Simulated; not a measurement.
Consider WSe2 in the 2H-MoS2 type structure (space group P6_3/mmc, No. 194; a = 3.2790 Å, c = 12.7858 Å; layered, stacked along the Cartesian z axis).

(Cell as relaxed with PBE-D3(BJ).)

Levels (PAW, earlier PAW set): PBE-D3(BJ) (420 eV, no spin-orbit coupling); r2SCAN+rVV10 (500 eV, scalar-relativistic without spin-orbit coupling).

Each level relaxes its own structure.

| quantity | PBE-D3(BJ) | r2SCAN+rVV10 |
|---|---|---|
| volume per atom | 19.84 Å³ | [?] |
| lattice parameter a | 3.279 Å | [?] |
| lattice parameter c | 12.786 Å | [?] |
| band gap | 0.87 eV | [?] |
| gap character | indirect, Γ → K–Γ (47 % along) | [?] |
| hole mass | 1.3 mₑ along c, 0.70 mₑ across | [?] |

Q: What does r2SCAN+rVV10 give?

A: 
- volume per atom, r2SCAN+rVV10: 20.66 Å³
- lattice parameter a, r2SCAN+rVV10: 3.300 Å
- lattice parameter c, r2SCAN+rVV10: 13.147 Å
- band gap, r2SCAN+rVV10: 1.12 eV
- gap character, r2SCAN+rVV10: indirect, Γ → k = (0.182, 0.182, 0) in the run's primitive reciprocal basis, on the K–Γ line
- hole mass, r2SCAN+rVV10: 0.96 mₑ along c, 0.77 mₑ across

PBE-D3(BJ)'s volume per atom lies 0.82 Å³ below r2SCAN+rVV10's (4.0 %); PBE-D3(BJ)'s lattice parameter a lies 0.021 Å below r2SCAN+rVV10's (0.6 %); PBE-D3(BJ)'s lattice parameter c lies 0.3616 Å below r2SCAN+rVV10's (2.8 %); PBE-D3(BJ)'s band gap lies 0.25 eV below r2SCAN+rVV10's; both gaps are indirect, from Γ to nearly the same point on the K–Γ line. Neither level is exact; r2SCAN+rVV10 is the comparison here, not a measurement.

With W present, leaving out spin-orbit coupling can change the band edges. Effective masses come from finite differences of ±0.01 Å⁻¹. Whether these cells are dynamically stable was not tested.
